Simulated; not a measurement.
# Portlandite, Ca(OH)₂ (brucite-type model structure): properties by level of theory

```tsv
level (code)	lattice parameter a (Å)	c axis length (Å)
LDA	3.498	…
PBEsol	3.561	4.766
rVV10	3.599	4.802
HSE06	3.599	…
```

Complete the blanks.


- LDA, c axis length (Å): 4.617
- HSE06, c axis length (Å): 4.987

The program's density-functional and Hartree–Fock values are scalar-relativistic unless marked +SOC, with PAW data made under PBE.

The computed numbers hold no vibrational or temperature effects.

The model structure was generated in the brucite type (P-3m1), the known structure type of portlandite, and its cell was relaxed at each level.
